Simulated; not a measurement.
Consider Ti in the hcp (Mg type) structure (space group P6_3/mmc, No. 194).

```cif
data_Ti2
_chemical_formula_sum 'Ti2'
_space_group_name_H-M_alt 'P63/mmc'
_space_group_IT_number 194
_space_group_name_Hall '-P 6c 2c'
_cell_length_a 2.93914
_cell_length_b 2.93914
_cell_length_c 4.65010
_cell_angle_alpha 90.000
_cell_angle_beta 90.000
_cell_angle_gamma 120.000
loop_
_atom_site_label
_atom_site_type_symbol
_atom_site_symmetry_multiplicity
_atom_site_Wyckoff_symbol
_atom_site_fract_x
_atom_site_fract_y
_atom_site_fract_z
_atom_site_occupancy
Ti1 Ti 2 d 0.66667 0.33333 0.25000 1
```

The other end (x = 1) is Zr in the hcp (Mg type) structure (space group P6_3/mmc, No. 194): 23.39 Å³/atom, gap zero.

The values are results of an electronic-structure code, PBE, PAW, cutoff 420 eV, no spin-orbit coupling, not measurements.

Before the change:

Volume per atom: 17.39 Å³
Band gap: zero

Perturbation: a fraction x = 0.375 of the Ti sites is given to Zr, ordered in a cell of 8 atoms (starting symmetry Pm) and fully relaxed.

Starting cell:

```
CELL_PARAMETERS angstrom
     -3.06066     0.00000     0.00000
      0.00000    -5.30122     4.84236
      0.00000     5.30122     4.84236
ATOMIC_POSITIONS crystal
  Ti 0.00000 0.20833 0.54167
  Zr 0.50000 0.95833 0.79167
  Zr 0.00000 0.70833 0.04167
  Ti 0.50000 0.45833 0.29167
  Ti 0.50000 0.04167 0.20833
  Ti 0.00000 0.79167 0.45833
  Zr 0.50000 0.54167 0.70833
  Ti 0.00000 0.29167 0.95833
```

What happens to the volume per atom?

The volume per atom increases by 2.25 Å³, from 17.39 Å³ to 19.64 Å³.

What happens to the mixing energy?

The mixing energy is +0.05 eV/atom (to 0.01 eV only: unlike meshes or grids).

Estimate the effect on the band gap.

The band gap stays zero.

Each cell is one ordered arrangement of few atoms, which overstates ordering effects compared with a random alloy. Stability against distortions was not tested. The final runs are not spin-polarised.
